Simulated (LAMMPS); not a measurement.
Symmetric tilt boundaries about [001] in Cu (fcc) at 0 K, each the lowest of many starting structures.

Level of theory: classical force field (static), pair style bop, file AlCu.bop.table (LAMMPS).

```json
[
 {"rotation (°)": "36.9", "energy": "0.920 J/m²", "Σ": "5", "excess volume": "0.21 Å", "plane": "(310)"},
 {"rotation (°)": "53.1", "energy": "0.946 J/m²", "Σ": "5", "excess volume": "0.19 Å", "plane": "(210)"},
 {"rotation (°)": "67.4", "energy": "0.837 J/m²", "Σ": "13", "excess volume": "0.15 Å", "plane": "(320)"},
 {"rotation (°)": "73.7", "energy": "0.719 J/m²", "Σ": "25", "excess volume": "0.12 Å", "plane": "(430)"}
]
```
